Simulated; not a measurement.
The parent structure is InAs in the zinc blende structure (space group F-43m, No. 216; a = 6.186 Å). Axes: x, y, z lie along the cube axes.

The values are results of Kohn–Sham DFT with the PBE functional, run with PAW and 420 eV plane waves, no SOC, not measurements.

Before the change:

- Shortest interatomic distance: 2.679 Å

The change: tensor shear ε_xy = +0.29 % (engineering shear γ = 0.0058), atoms relaxed at fixed cell.

**Question.** Predict the new valley order and shortest interatomic distance.

**Answer.** The valley order (the lowest conduction-band minima on the path, energy above the VBM, named in the base's zone) amounts to Γ 0.02 eV; L along [1-11] 0.79 eV; L along [11-1] 0.84 eV; the shortest interatomic distance stays essentially unchanged (2.679 Å against 2.677 Å).

The cells carry an imposed strain or load. Stability against distortions was not tested. The final runs are not spin-polarised.
